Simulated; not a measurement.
**How far PBE and r2SCAN part for ZrO2, pressure 0.9 GPa**

Start from ZrO₂ in the fluorite structure (space group Fm-3m, No. 225; a = 5.1159 Å).

(Cell as relaxed with PBE.)

Levels (PAW, earlier PAW set): PBE (420 eV, no spin-orbit coupling); r2SCAN (500 eV, spin-orbit coupling left out).

Each level relaxes its own structure.

| base | PBE | r2SCAN |
|---|---|---|
| volume per atom | 11.16 Å³ | 10.98 Å³ |
| lattice parameter a | 5.116 Å | 5.089 Å |
| band gap | 3.32 eV | 3.89 eV |

Modification: cell and atoms relaxed at a pressure of 0.9 GPa.

| quantity | PBE | r2SCAN |
|---|---|---|
| electron mass (degenerate bands, along [100]) | 0.50, 2.1 mₑ (at Γ) | … |
| valley order (the lowest conduction-band minima on the path, energy above the VBM, named in the base's zone) | Γ 3.33 eV; X along ⟨100⟩ 3.76 eV; a point along ⟨110⟩, about 0.8 Å⁻¹ from Γ 3.77 eV; L along ⟨111⟩ 3.95 eV | … |
| lattice parameter a | 5.110 Å | … |

Q: What does r2SCAN give?

A: 
- electron mass (degenerate bands, along [100]), r2SCAN: 0.53, 2.1 mₑ (at Γ)
- valley order (the lowest conduction-band minima on the path, energy above the VBM, named in the base's zone), r2SCAN: Γ 3.90 eV; a point along ⟨110⟩, about 0.8 Å⁻¹ from Γ 4.30 eV; X along ⟨100⟩ 4.30 eV; L along ⟨111⟩ 4.51 eV
- lattice parameter a, r2SCAN: 5.083 Å

Both levels put the lowest valley at Γ and the one at L above the other two; X and the point along ⟨110⟩ lie within about 0.01 eV of each other at both levels, too close to order. PBE's lattice parameter a lies 0.0264 Å above r2SCAN's (0.5 %). Neither level is exact; r2SCAN is the comparison here, not a measurement.

Load acts through the strain it causes; cell and atoms are relaxed under it. Effective masses come from finite differences of ±0.01 Å⁻¹. Whether these cells are dynamically stable was not tested. This is not the structure that ZrO2 has at room temperature and ambient pressure.
